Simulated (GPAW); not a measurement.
## σyz against shear in bcc Mo (space group 229): C44 (GPAW, LDA)

```xyz
1
Lattice="-1.5538 1.5569 1.5569 1.5538 -1.5507 1.5507 1.5538 1.5507 -1.5507" Properties=species:S:1:pos:R:3 pbc="T T T"
Mo     0.0000     0.0000     0.0000
```

Computed with LDA (Perdew-Wang 92), GPAW PAW datasets LDA (gpaw-data 1.0.1) (plane waves; GPAW). Settings: mode = pw; ecut = 585 eV; xc = LDA; kpts = 40 40 40; mesh shift (steps) = 0 0 0; occupations.name = fermi-dirac; occupations.width = 0.05 eV; nbands = -9; convergence.density = 1e-06 e/electron; convergence.energy = 1e-06 eV/electron; symmetry.symmorphic = false; symmetry.tolerance = 0.0005; maxiter = 150. The cell above is the first row's. The rows shear the cubic cell: the yz and zy parts of the deformation are each γ/2. At γ = 0 the shear stress vanishes by symmetry. Stress is positive in tension. In all rows the k mesh is held.

| γ (%) | σyz (GPa) |
|---|---|
| 0.4 | 0.416 |
| 0.8 | 0.835 |
| 1.2 | 1.256 |
| 1.6 | 1.681 |
| 2.0 | 2.113 |
| 2.4 | 2.547 |
| 2.8 | ? |

**Question.** Fit σyz against γ with a straight line, and predict the withheld value at γ = 2.8.

**Answer.** With u = γ - 1.4, the rows have u = -1.0000, -0.6000, -0.2000, 0.2000, 0.6000, 1.0000. Means: u 0, σyz 1.4747. About the means, the sum of products is 2.9828 and the sum of squares of u is 2.8000; the slope is their ratio. Least squares gives σyz = 1.4747 + 1.06529·u. Residuals (row less fit): 0.0066, -0.0005, -0.0056, -0.0068, -0.0009, 0.0070; standard error 0.0065 (degrees of freedom: 4). The slope of the line, 1.06529 GPa per cent, gives C44 ≈ 100 × 1.06529 = 107 GPa, for the static lattice. This is an average over the fitted shears: σyz steepens as γ grows, so C44 proper, the slope at zero strain, is a little lower. At the withheld row, u = 1.4000, so σyz = 1.4747 + 1.06529 × 1.4000 = 2.9661 GPa. The calculation gives 2.990 GPa, 0.0239 GPa above the prediction (0.9 % of the range of σyz in the table). The row lies outside the fitted rows, so this is an extrapolation. From the scatter of the fitted rows alone, a prediction at this place has a standard error of 0.0089 GPa, so the miss is 2.7 times that.

Carrying the step between the two nearest rows on in a straight line would have given 2.981, off by 0.009; series whose last step already gives the withheld value aren't shown. The reference cell has the volume at which an earlier scan in this program and functional put its minimum by a fit. The unstrained cell stands at a pressure of -0.12 GPa, and the constants belong to that pressure. Spin polarisation is off. Without a gap such slopes are sensitive to mesh and smearing. Cutoffs and mesh are single choices, not tested for convergence of this quantity. Series with a scatter that would blur these digits, or in which a gap closes, are not shown. Strain series were run only where this level's volume lies within 10 % of a first guess from the measured size.
